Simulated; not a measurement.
Starting structure for a 2x2 cell of the 1x1 (111) surface of fcc Au (the real clean face reconstructs), relaxed from a rattled start.

```yaml
crystal:
  lattice:
    - [5.87918, 0.00000, 0.00000]
    - [-2.93959, 5.09152, 0.00000]
    - [0.00000, 0.00000, 26.50000]
  atoms:
    - { symbol: Au, position: [0.16667, 0.33333, 0.36414] }
    - { symbol: Au, position: [0.16667, 0.83333, 0.36414] }
    - { symbol: Au, position: [0.66667, 0.33333, 0.36414] }
    - { symbol: Au, position: [0.66667, 0.83333, 0.36414] }
    - { symbol: Au, position: [0.33333, 0.16667, 0.45529] }
    - { symbol: Au, position: [0.33333, 0.66667, 0.45529] }
    - { symbol: Au, position: [0.83333, 0.16667, 0.45529] }
    - { symbol: Au, position: [0.83333, 0.66667, 0.45529] }
    - { symbol: Au, position: [0.96767, 0.98145, 0.54438] }
    - { symbol: Au, position: [0.99746, 0.50210, 0.54512] }
    - { symbol: Au, position: [0.51255, 0.98908, 0.54400] }
    - { symbol: Au, position: [0.52055, 0.50635, 0.54596] }
    - { symbol: Au, position: [0.15420, 0.31715, 0.63618] }
    - { symbol: Au, position: [0.16157, 0.82128, 0.63457] }
    - { symbol: Au, position: [0.66142, 0.32406, 0.63568] }
    - { symbol: Au, position: [0.66765, 0.83368, 0.63491] }
```

Level of theory: PBE (plane waves to 420 eV, PAW).

Set-up: 16 atoms, 7.2 Å thick at the start (thin: gaps and levels are the slab's own); mesh 6x6x1; 0.1 eV smearing; dipole correction on; 8 atoms held, the rest relaxed; no symmetry held; no spin, no spin-orbit, no U. Held atoms (counted from 1): 1, 2, 3, 4, 5, 6, 7, 8.

### Question
Which atoms move most when this structure relaxes, how far, and what energy is gained?

### Answer
the energy falls by 0.29 eV. Moves over a fifth of the largest (Å, atoms counted from 1):

| atom | Δx | Δy | Δz |
|---|---|---|---|
| Au9 | 0.14 | 0.08 | 0.01 |
| Au11 | -0.10 | 0.05 | 0.02 |
| Au12 | -0.10 | -0.05 | -0.03 |
| Au13 | 0.03 | 0.06 | -0.01 |
| Au14 | 0.00 | 0.04 | 0.04 |
| Au15 | 0.01 | 0.03 | 0.01 |
| Au16 | 0.00 | -0.02 | 0.03 |

Path of the relaxation:

| step | E − E_final (eV) | largest force component (eV/Å) |
|---|---|---|
| 1 | 0.295 | 1.494 |
| 2 | 0.093 | 0.780 |
| 3 | 0.000 | 0.016 |
| 4 | 0.000 | 0.016 |
